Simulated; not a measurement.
Variants of one calculation on SnS₂ (P6_3mc, 6 atoms in the cell)

```xyz
6
Lattice="3.7472 0.0000 0.0000 -1.8736 3.2451 0.0000 0.0000 0.0000 12.5783" Properties=species:S:1:pos:R:3 pbc="T T T"
Sn     0.0000     2.1634     7.8616
Sn     1.8736     1.0817     1.5724
S      1.8736     1.0817     9.3507
S      0.0000     2.1634     3.0616
S      0.0000     0.0000     0.0829
S      0.0000     0.0000     6.3721
```

Base run A: HSE06, default PAW files made with PBE, self-consistent single point.

Its settings: basis.ecutwfc = 420 eV; kpoints.mp_grid.grid = 6 6 1; hamiltonian.xc = hse06; hamiltonian.pseudopotentials = {kind: paw} (the program's default PAW files); scf.occupations.method = gaussian; scf.occupations.width = 0.01 eV.

The starting cell comes from a database of computed structures (which also holds hypothetical and non-ambient phases and stackings), without a prior relaxation at this level. Its lattice was rescaled by a random factor within 2.5 % of one. In the base run, with a pressure of about -5 GPa the cell is away from its equilibrium volume at this level. The program's pressure includes its estimate of the finite-basis (Pulay) stress.

ΔF is the free energy per atom less that of run A. A dash stands where there is no value to compare (another energy zero or no entropy term, no result, no spin, no clean gap, or a mesh too coarse for one). Total energies depend on the potentials, the functional and any Hubbard or dispersion term, so they are compared only between runs that share all of them.

```tsv
run	change	ΔF (meV/atom)	pressure (GPa)	largest force (eV/Å)	gap on the mesh (eV)
A	base	0.00	-4.80	0.793	2.102
B	hamiltonian.xc: hse06 → pbesol [PBEsol]	–	-4.19	0.494	1.221
C	hamiltonian.xc: hse06 → pbe0 [PBE0]	–	-4.97	0.818	2.792
D	scf.convergence.dr2_threshold: default (1e-07 eV) → 0.001 eV	0.00	-4.80	0.793	2.102
E	scf.mixing.algorithm: default (the program chose MSR1) → msr1	0.00	-4.80	0.793	2.102
F	scf.mixing.preconditioner: default (the program chose none) → kerker; scf.mixing.q_tf: default → 0.5	0.00	-4.80	0.793	2.102
```

Run B against A: The pressure goes from -4.80 to -4.19 GPa, the largest force goes from 0.793 to 0.494 eV/Å and the gap on the mesh goes from 2.102 to 1.221 eV.

Run C against A: The pressure goes from -4.80 to -4.97 GPa, the largest force goes from 0.793 to 0.818 eV/Å and the gap on the mesh goes from 2.102 to 2.792 eV.

Run F against A: The free energy hardly moves (within 1 meV/atom), the pressure stays at -4.80 GPa, the largest force stays at 0.793 eV/Å and the gap on the mesh stays at 2.102 eV.

Keys are those of the program.
